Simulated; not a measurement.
Start from Li$_{2}$S in the anti-fluorite structure (space group Fm-3m, No. 225; a = 5.706 Å). Axes: x, y, z lie along the cube axes.

One thing is altered: biaxial strain −2.50 %, plane normal [001], relaxed out of plane (Cartesian); in-plane vectors clamped, the third vector and the atoms free.

Level of theory: PBE (plane waves to 420 eV, PAW, spin-orbit coupling left out).

### Question
Give the band edges at the high-symmetry points of the new zone, measured from its valence-band maximum.

### Answer
```json
[
 {"point": "Γ", "valence edge (eV)": "0.00", "conduction edge (eV)": "4.40"},
 {"point": "X", "valence edge (eV)": "-1.59", "conduction edge (eV)": "3.27"},
 {"point": "P", "valence edge (eV)": "-1.91", "conduction edge (eV)": "5.32"},
 {"point": "N", "valence edge (eV)": "-0.47", "conduction edge (eV)": "6.06"},
 {"point": "M", "valence edge (eV)": "-1.41", "conduction edge (eV)": "3.44"},
 {"point": "S", "valence edge (eV)": "-1.08", "conduction edge (eV)": "4.84"},
 {"point": "S₀", "valence edge (eV)": "-1.08", "conduction edge (eV)": "4.84"},
 {"point": "R", "valence edge (eV)": "-1.89", "conduction edge (eV)": "5.44"},
 {"point": "G", "valence edge (eV)": "-1.89", "conduction edge (eV)": "5.44"}
]
```

The gap is 3.27 eV, indirect, Γ → X.

Stability against distortions was not tested. k-point labels follow each cell's own Brillouin zone.

The program is a quantum-chemistry and plane-wave code.
